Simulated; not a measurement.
Consider a (001) superlattice of 2 unit cells of SrTiO3 and 5 of BaTiO3 (both in the cubic perovskite type), in-plane lattice that of KTaO3; the cell holds Sr2O21Ti7Ba5 (BaTiO3 held in this type, which need not be the stable form; untilted and non-polar, as the cell's symmetry holds it, where a distortion can lie lower).

The numbers are results of PBE (plane waves to 420 eV, PAW), not measurements. No spin–orbit coupling; the runs are not spin-polarised; PBE gaps are too small against experiment. Its k-point mesh 6×6×1, Fermi–Dirac width 0.01 eV.

Question: Predict its period and gap.

Answer: period: 27.84 Å
in-plane lattice vector: 4.025 Å
strain of bulk SrTiO3 held on this lattice, in plane and along the normal: +2.24 %, then -1.30 %
PBE gap of the superlattice over the mesh and listed points off it: 1.75 eV
